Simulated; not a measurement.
A bare Mo wire along [100], 37 atoms a period, stretched and compressed along its axis from its relaxed period of 3.120 Å, atoms relaxed at each length.

Level of theory: PBE (plane waves to 420 eV, PAW). Mesh 1×1×20. No spin polarisation, so a magnetic state wasn't tested. Isolated but for its images some 11 Å away. An idealised model, cut from the bulk lattice. Symmetry and one short period hold its shape; lower forms weren't sought. Values not marked SOC lack spin–orbit coupling. Buckling under compression is shut out by symmetry and the short period. Energies are free energies at a Fermi–Dirac width of 0.05 eV, from the unstrained cell.

```
strain (%)  energy (meV a period)  axial force (nN)
----------  ---------------------  ----------------
-3.0                         +556            -19.65
-1.5                          ___               ___
0.0                             0             +0.01
+1.5                          ___               ___
+3.0                         +470            +15.33
+6.0                        +1712            +26.51
```

Q: Complete the blanks.

A: 
- +1.5, energy (meV a period): +123
- +1.5, axial force (nN): +8.22
- -1.5, energy (meV a period): +134
- -1.5, axial force (nN): -9.35
